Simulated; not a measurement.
Consider this model of amorphous Hf₁₈O₄₁Nb₂.

```
Hf18Nb2O41
1.0
    9.81741     0.17150     0.00966
    0.17150     9.13744     0.14266
    0.00966     0.14266     8.84544
Hf O Nb
18 41 2
Direct
  0.73015   0.69155   0.00343
  0.08141   0.40419   0.59837
  0.04935   0.87233   0.06645
  0.41881   0.28813   0.72901
  0.41709   0.90785   0.61978
  0.44096   0.56476   0.39956
  0.80918   0.46280   0.29517
  0.19071   0.47217   0.17225
  0.56552   0.38356   0.04630
  0.20190   0.08035   0.38342
  0.92797   0.30013   0.98972
  0.92616   0.80168   0.71295
  0.59566   0.17973   0.42800
  0.11289   0.73394   0.40380
  0.41075   0.76788   0.07955
  0.69211   0.02718   0.85920
  0.74516   0.45094   0.65715
  0.70490   0.80892   0.39523
  0.37330   0.66922   0.59140
  0.54284   0.60360   0.00173
  0.59235   0.87666   0.99170
  0.60220   0.83457   0.58641
  0.92973   0.37557   0.76948
  0.07153   0.93883   0.28435
  0.09780   0.79917   0.85169
  0.21380   0.89149   0.52848
  0.79048   0.67427   0.22511
  0.13640   0.35390   0.97632
  0.65385   0.55845   0.46780
  0.69166   0.01415   0.33028
  0.77471   0.46503   0.04027
  0.53445   0.08998   0.70954
  0.90880   0.47997   0.49242
  0.26543   0.95101   0.06602
  0.05655   0.66890   0.17465
  0.25824   0.44561   0.72985
  0.29246   0.70460   0.27207
  0.10721   0.20926   0.51836
  0.37021   0.81653   0.82790
  0.85875   0.86516   0.97292
  0.26635   0.13841   0.78176
  0.03418   0.09874   0.00012
  0.18173   0.49768   0.40640
  0.83527   0.99569   0.70970
  0.53224   0.74533   0.27665
  0.97838   0.36981   0.20405
  0.23869   0.22357   0.20889
  0.40713   0.06546   0.44136
  0.64989   0.32370   0.25747
  0.45401   0.35215   0.51133
  0.90558   0.79040   0.48377
  0.58239   0.40266   0.79786
  0.08920   0.64532   0.63451
  0.40719   0.45002   0.20311
  0.73336   0.26183   0.55582
  0.27233   0.60913   0.98747
  0.42267   0.24606   0.97449
  0.73845   0.19651   0.97533
  0.79234   0.65167   0.78110
  0.23371   0.15675   0.99238
  0.24951   0.66083   0.77555
```

Methods: PBE, scalar-relativistic without spin-orbit coupling; r2SCAN, scalar-relativistic without spin-orbit coupling; HSE06, scalar-relativistic without spin-orbit coupling. Neutral PBE cell, which sets geometry, pressure and energy: sampling: a 2×2×2 Γ-centred mesh; Fermi-Dirac width 0.02 eV; no spin polarisation. Exact exchange is cut at the faces of this 9 Å cell, which leaves hybrid gaps a finite-size error.

The cell was made by melting and quenching with the CHGNet potential and then relaxed with DFT. O atoms were pushed apart under 1.9 Å during the dynamics, to hinder bonds among them. The hot cell started wider than the set density and was brought back towards it in steps. It is the lowest in DFT energy of 2 quenches. It is a model cell: composition and starting density were chosen by hand, and all elements were melted together. No dispersion term was used. Its density started from a set value of 8.49 and ended at 8.49 g/cm³. The simulated quench (nominally 300 K/ps over its main leg) is rapid and tends to freeze in more defects than a deposited or slowly cooled glass has. One small periodic cell is one sample of the glass; other quenches scatter about these values. The volume was held where the preparation left it and the shape relaxed.

Question: Give the pressure, the energy against reference phases and the spacing of the highest filled and lowest empty levels.

Answer: 
The pressure on a 2×2×2 Γ-centred mesh is 14.8 kbar and the largest force and stress component on that mesh (the relaxation ran on the zone centre alone) is 0.09 eV/Å and 1.6 GPa. The energy relative to HfO2 (P2_1/c) + Nb2O5 (C2/m) (lowest mix at this level among the phases computed, not always the ambient ones) is 15.1 kJ/mol-atom. The gap between localised states on a 2×2×2 Γ-centred mesh (PBE) comes out as 2.71 eV. The gap between localised states at the zone centre (PBE) is 2.74 eV and the gap between localised states at the zone centre (r2SCAN) is 3.11 eV. The gap between localised states at the zone centre (HSE06) is 4.21 eV and the distance between the nearest levels spread over more than a fifth of the atoms or a third of the atoms of their main element (six at least) (PBE, zone centre) is 3.91 eV.

Question: At PBE and the zone centre, how localised are the states just below and above the Fermi level (participation number: the atoms over which a state spreads)?

Answer: The highest filled state is spread over 5.1 atoms' worth, largest on O37, with weights by element (charge in smoothed Voronoi cells) O 0.95, Hf 0.05, Nb 0.00. The lowest empty state is spread over 5.2 atoms' worth, largest on Nb61, with weights by element (charge in smoothed Voronoi cells) Nb 0.55, O 0.34, Hf 0.10.

At PBE the levels at both edges of the gap are localised (band-tail or defect states), and the nearest spread-out levels lie 3.9 eV apart at the zone centre.

Bonds are counted up to Hf-Hf 3.34 Å, Hf-O 2.76 Å, Hf-Nb 3.23 Å, O-O 1.58 Å, O-Nb 2.53 Å, Nb-Nb 3.12 Å. Two cations that share two anions don't count as bonded, nor two that share one unless they lie closer than Hf-Hf 3.25 Å, Hf-Nb 3.15 Å, Nb-Nb 3.04 Å.

Added carriers, by the program with PBE, scalar-relativistic without spin-orbit coupling on the zone centre alone. Charged cells keep the cell fixed and stand in a uniform background, with no image correction, at a width of 0.01 eV; where the count is odd the moment is locked at 1 μB, unless the neutral cell bore moments. Each starts from the undistorted neutral geometry alone. PBE's self-interaction favours spread-out carriers, so it can miss traps that a hybrid finds.

Question: What happens at PBE when the cell takes an extra electron and the atoms relax?

Answer: Relaxation lowers the charged cell by 0.29 eV. The largest moves are O28 0.12 Å, O42 0.11 Å, O55 0.10 Å, Nb60 0.10 Å. The level that holds the added charge spreads over 3.1 atoms' worth, most on Nb60 (weight 0.55): a localised (trapped) carrier, which neighbours of that atom can share. No bond crosses its cut-off with a change of over 0.15 Å (metal-metal contacts aside). Made neutral again at that geometry, the cell lies +0.57 eV from the neutral start.

Question: What happens at PBE when the cell takes a hole and the atoms relax?

Answer: Relaxation lowers the charged cell by 0.50 eV. The largest moves are O55 0.42 Å, O37 0.23 Å, Hf7 0.19 Å, O33 0.15 Å. The level that was emptied spreads over 4.0 atoms' worth, most on O37 (weight 0.36): a localised (trapped) carrier, which neighbours of that atom can share. Bonds broken: Hf8-O37. Bonds formed: Hf7-O55. Made neutral again at that geometry, the cell lies +0.66 eV from the neutral start.
